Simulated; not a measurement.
**A computed series for Ag: response to strain and stress**

Start from Ag in the fcc (Cu type) structure (space group Fm-3m, No. 225; relaxed with 0.1 eV smearing).

```xyz
1
Lattice="0.0000 2.0742 2.0742 2.0742 0.0000 2.0742 2.0742 2.0742 0.0000" Properties=species:S:1:pos:R:3 pbc="T T T"
Ag     0.0000     0.0000     0.0000
```

Cartesian axes are those of the cell as printed.

Strains are applied to the cell and any free atomic positions relax; under biaxial strain the out-of-plane vector relaxes too; under stress the whole cell relaxes.

Method: PBE, PAW, 420 eV (no spin-orbit coupling).

Candidates:
(a) uniaxial stress, 3 GPa tension along x
(b) biaxial strain +4.88 %, plane normal [001], relaxed out of plane
(c) uniaxial stress, 2 GPa tension along x
(d) isotropic strain −0.55 %
(e) uniaxial strain ε_yy = −0.41 %

Notes on the quantities. energy relative to the base: free energy F.

Order them by energy relative to the base, lowest first.

(e) uniaxial strain ε_yy = −0.41 % (+0.1 meV/atom), (d) isotropic strain −0.55 % (+1.4 meV/atom), (c) uniaxial stress, 2 GPa tension along x (+4.4 meV/atom), (a) uniaxial stress, 3 GPa tension along x (+9.2 meV/atom), (b) biaxial strain +4.88 %, plane normal [001], relaxed out of plane (+13 meV/atom)

Stability under load was not tested beyond the relaxation.
